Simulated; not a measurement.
Take BeSe in the zinc blende structure (space group F-43m, No. 216; a = 5.178 Å) as the base. Axes: x, y, z lie along the cube axes.

Calculations: Kohn–Sham DFT with the PBE functional, run with PAW and 420 eV plane waves, scalar-relativistic without spin-orbit coupling.

Now apply this change: uniaxial strain ε_zz = +1.00 %, all other strain components held at zero, atoms relaxed at fixed cell.

Question: Predict the stress tensor and what it implies for the stiffness.

Answer: Stress of the strained cell less that of the base (GPa, compression positive):
```
  -0.47    0.00    0.00
   0.00   -0.47    0.00
   0.00    0.00   -1.26
```

Then −Δσ_ii/ε with ε = 0.0100 gives relaxed-ion elastic constants: C33 ≈ 126 GPa, C13 ≈ 47 GPa and C23 ≈ 47 GPa.

Whether these cells are dynamically stable was not tested.
